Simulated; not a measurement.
The parent structure is HfS2 in the CdI2 type structure (space group P-3m1, No. 164; a = 3.606 Å, c = 5.768 Å; layered, stacked along the Cartesian z axis). Axes: x lies along a and z along c of the hexagonal cell.

The values are results of PBE-D3(BJ) (PAW, no SOC), not measurements.

Base values:

| Quantity | Result |
|---|---|
| Pressure | 0.00 GPa |
| Band gap | 0.85 eV |
| Smallest direct gap | 1.81 eV |
| Shortest interatomic distance | 4.801 bohr |

Perturbation: the cell is compressed by 1.00 % along x with no lateral relaxation, atoms relaxed at fixed cell.

Question: What happens to the pressure, band gap, smallest direct gap, energy relative to the base and shortest interatomic distance?

Answer: The pressure (mean of the normal stresses, compression positive) goes from zero to 0.61 GPa; the band gap drops by 0.06 eV, from 0.85 eV to 0.79 eV; the smallest direct gap decreases by 0.04 eV (1.81 eV → 1.77 eV); the energy rises by 1.0 meV/atom; the shortest interatomic distance drops by 0.012 bohr, from 4.801 bohr to 4.789 bohr.

Spin-orbit coupling, missing from the scalar runs, can matter with Hf. The cells carry an imposed strain or load. Stability against distortions was not tested.
